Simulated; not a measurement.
# A slab of composition AlN (6 atoms a cell, 4.3 Å from the lowest to the highest atom), a constructed model, named by its composition alone, at the in-plane lattice given

Computed with HSE06, at the PBE geometry (plane waves to 420 eV, PAW).

Model: 6-atom slab, 6x6x1 mesh, Fermi-Dirac 0.025 eV, dipole correction, single point; on the structure that PBE left; no spin, no spin-orbit, no U.

End structure:

```
CELL_PARAMETERS angstrom
      3.24240     0.00000     0.00000
     -1.62120     2.80800     0.00000
      0.00000     0.00000    21.50000
ATOMIC_POSITIONS crystal
  Al 0.33333 0.66667 0.37623
  N  0.66667 0.33333 0.37188
  N  0.33333 0.66667 0.47302
  Al 0.66667 0.33333 0.47303
  Al 0.33333 0.66667 0.56983
  N  0.66667 0.33333 0.57415
```

The gap of the slab on its k-mesh is 4.64 eV and the highest filled level below the top vacuum level is 6.21 eV. The cost is very roughly 60 core-seconds.
